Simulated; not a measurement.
The optimised geometry of a cell with a dislocation dipole in SiC (wurtzite, 2H) follows.

```xyz
192
Lattice="30.445 0.000 0.000 15.223 21.421 -1.546 0.000 0.000 3.092" Properties=species:S:1:pos:R:3 pbc="T T T"
Si    -0.006     0.014     0.037
C     31.075     1.794     0.091
Si     2.536     1.809     0.201
C      3.167     0.037     0.193
Si    30.445     2.683     1.631
C     31.080     4.462     1.643
Si    32.985     4.473     1.754
C      3.171     2.697     1.768
Si     5.070     0.016     0.387
C      5.708     1.791     0.392
Si     7.613     1.786     0.511
C      8.242     0.005     0.574
Si     5.075     2.682     1.915
C      5.711     4.457     1.937
Si     7.616     4.455     2.044
C      8.245     2.675     2.066
Si     5.080     5.348     0.373
C      5.715     7.122     0.416
Si     7.620     7.123     0.531
C      8.250     5.343     0.515
Si    35.529     8.014     1.947
C     36.165     9.782     2.031
Si     7.624     9.789     2.166
C      8.257     8.012     2.105
Si    10.147     0.005     0.624
C     10.780     1.787     0.583
Si    12.685     1.791     0.590
C     13.312     0.010     0.641
Si    10.150     2.677     2.119
C     10.784     4.458     2.124
Si    12.689     4.461     2.122
C     13.317     2.680     2.127
Si    10.155     5.347     0.576
C     10.789     7.127     0.627
Si    12.694     7.131     0.617
C     13.322     5.350     0.576
Si    10.160     8.017     2.180
C     10.794     9.798     2.284
Si    12.697     9.804     2.264
C     13.325     8.022     2.171
Si    10.165    10.692     0.754
C     10.791    12.477     0.920
Si    12.697    12.484     0.891
C     13.327    10.701     0.736
Si    10.156    13.378     2.494
C     10.782    15.163    -0.362
Si    12.692    15.172    -0.399
C     13.328    13.389     2.465
Si    15.217     0.014     0.569
C     15.852     1.794     0.515
Si    17.758     1.809     0.405
C     18.390     0.037     0.413
Si    15.222     2.683     2.067
C     15.858     4.462     2.055
Si    17.763     4.473     1.944
C     18.393     2.697     1.930
Si    15.227     5.350     0.523
C     15.862     7.128     0.551
Si    17.767     7.142     0.419
C     18.397     5.363     0.381
Si    15.231     8.019     2.122
C     15.866     9.796     2.199
Si    17.769     9.815     2.026
C     18.402     8.036     1.950
Si    15.233    10.692     0.694
C     15.873    12.467     0.855
Si    17.774    12.493     0.632
C     18.408    10.716     0.468
Si    15.236    13.383     2.470
C     15.864    15.161    -0.296
Si    17.770    15.173    -0.279
C     18.411    13.438     2.174
Si    15.235    16.077    -1.818
C     15.846    17.866    -1.626
Si    17.752    17.905    -1.490
C     18.423    16.167    -1.656
Si    15.215    18.761    -0.071
C     15.846    20.544     0.037
Si    17.752    20.570     0.160
C     18.390    18.807     0.116
Si    20.292     0.016     0.219
C     20.931     1.791     0.214
Si    22.835     1.786     0.095
C     23.464     0.005     0.032
Si    20.298     2.682     1.783
C     20.934     4.457     1.761
Si    22.839     4.455     1.654
C     23.468     2.675     1.632
Si    20.302     5.348     0.233
C     20.938     7.122     0.190
Si    22.843     7.123     0.075
C     23.473     5.343     0.091
Si    20.306     8.014     1.751
C     20.942     9.782     1.667
Si    22.847     9.789     1.532
C     23.479     8.012     1.593
Si    20.307    10.681     0.137
C     20.940    12.439    -0.049
Si    22.843    12.458    -0.188
C     23.486    10.684    -0.058
Si    20.301    13.388     1.502
C     20.933    15.115     0.743
Si    22.828    15.146     0.937
C     23.474    13.377     1.291
Si    20.266    16.109    -0.984
C     20.931    17.867    -1.037
Si    22.834    17.851    -0.843
C     23.454    16.068    -0.634
Si    20.282    18.773     0.439
C     20.929    20.542     0.423
Si    22.834    20.534     0.573
C     23.462    18.752     0.695
Si    25.369     0.005    -0.018
C     26.002     1.787     0.023
Si    27.907     1.791     0.016
C     28.535     0.010    -0.035
Si    25.373     2.677     1.579
C     26.007     4.458     1.574
Si    27.912     4.461     1.576
C     28.540     2.680     1.571
Si    25.378     5.347     0.030
C     26.012     7.127    -0.021
Si    27.916     7.131    -0.011
C     28.544     5.350     0.030
Si    25.383     8.017     1.518
C     26.016     9.798     1.414
Si    27.919     9.804     1.434
C     28.548     8.022     1.527
Si    25.387    10.692    -0.148
C     26.013    12.477    -0.314
Si    27.919    12.484    -0.285
C     28.550    10.701    -0.130
Si    25.378    13.378     1.204
C     26.004    15.163     0.968
Si    27.914    15.172     1.005
C     28.550    13.389     1.232
Si    25.365    16.066    -0.618
C     26.000    17.850    -0.777
Si    27.907    17.858    -0.751
C     28.549    16.077    -0.581
Si    25.369    18.749     0.738
C     25.999    20.533     0.644
Si    27.904    20.539     0.660
C     28.534    18.758     0.765
Si    30.450     5.350     0.083
C     31.085     7.128     0.055
Si    32.989     7.142     0.187
C     33.620     5.363     0.225
Si    30.453     8.019     1.576
C     31.089     9.796     1.498
Si    32.991     9.815     1.672
C     33.624     8.036     1.748
Si    30.456    10.692    -0.088
C     31.096    12.467    -0.249
Si    32.996    12.493    -0.026
C     33.630    10.716     0.138
Si    30.458    13.383     1.228
C     31.086    15.161     0.902
Si    32.992    15.173     0.885
C     33.633    13.438     1.524
Si    30.457    16.077    -0.668
C     31.069    17.866    -0.860
Si    32.974    17.905    -0.996
C     33.646    16.167    -0.830
Si    30.437    18.761     0.677
C     31.069    20.544     0.569
Si    32.975    20.570     0.446
C     33.612    18.807     0.490
Si    35.530    10.681     0.469
C     36.163    12.439     0.655
Si    38.065    12.458     0.794
C      8.264    10.684     0.664
Si    35.524    13.388     2.196
C     36.156    15.115    -0.137
Si    38.051    15.146    -0.331
C     38.697    13.377     2.407
Si    35.488    16.109    -1.502
C     36.154    17.867    -1.449
Si    38.057    17.851    -1.643
C     38.676    16.068    -1.852
Si    35.505    18.773     0.167
C     36.152    20.542     0.183
Si    38.056    20.534     0.033
C     38.685    18.752    -0.089
Si    40.588    16.066    -1.868
C     41.223    17.850    -1.709
Si    12.685    17.858    -1.735
C     13.326    16.077    -1.905
Si    40.591    18.749    -0.132
C     41.222    20.533    -0.038
Si    43.127    20.539    -0.054
C     13.311    18.758    -0.159
```

k-points: Γ-centred 1×1×7 mesh; occupations: Fermi-Dirac, 0.050 eV; spin polarisation not allowed. Scalar-relativistic, no spin-orbit coupling.

Problem. What energy per length of line does PBE run with an electronic-structure code give over the perfect cell, and how are the core atoms bonded?

Solution. 
* **energy over the perfect cell per length of line (core and elastic energy of this array)**: 2.089 eV/Å
* **number of neighbours within 2.254 Å**: 4 for 192 atoms
* **mean C-Si distance (least to greatest)**: 1.901 Å (1.816 to 2.102)
* **Kohn-Sham gap of the cell on its k-mesh**: 1.90 eV
* **weight of the highest filled level on the atoms near the cores**: 0.33
* **weight of the lowest empty level on the atoms near the cores**: 0.60
